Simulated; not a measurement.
Ga vacancy + O on the N site + O on the N site + O on the N site (V_Ga+O_N+O_N+O_N) in wurtzite GaN (start: the Ga site; N 1.97 Å away; N 1.97 Å away; N 1.97 Å away; 96-site cell, 2×2×2 shifted sampling). These are PBE, PAW (plane waves to 420 eV) values and carry that method's errors. Total energies of the localised charge states, counted from that of charge +1, and their image corrections (point charge with alignment); the host's valence-band maximum lies at 9.259 eV on the cells' energy zero and its gap is 1.71 eV.

```csv
charge,moment (μB),E − E(first) (eV),correction (eV)
+1,1.0,0.000,-0.110
0,not spin-polarised,9.423,0.000
```

**Question.** Derive the transition levels above the valence-band maximum and say which of them are thermodynamic.

**Answer.** A level is the Fermi energy at which two charges have equal formation energy: ε(q/q′) = [E(q′) + corr(q′) − E(q) − corr(q)] / (q − q′) − E_VBM.
ε(+1/0) = [(9.423 + 0.000) − (0.000 + -0.110)] / 1 − 9.259 = 0.27 eV
Thermodynamic levels at least 0.1 eV inside the gap: (+1/0) at 0.27 eV. They hold to tenths of an eV in this cell. Charges with a result: +1, 0, −1. Others weren't obtained, and one of them could lie lower, also by skipping a charge. At charge −1 the carrier sat in host band states, shallow at most. The geometries come from one start. Flagged in the runs: a host whose relaxation on this sampling wasn't shown to rest.
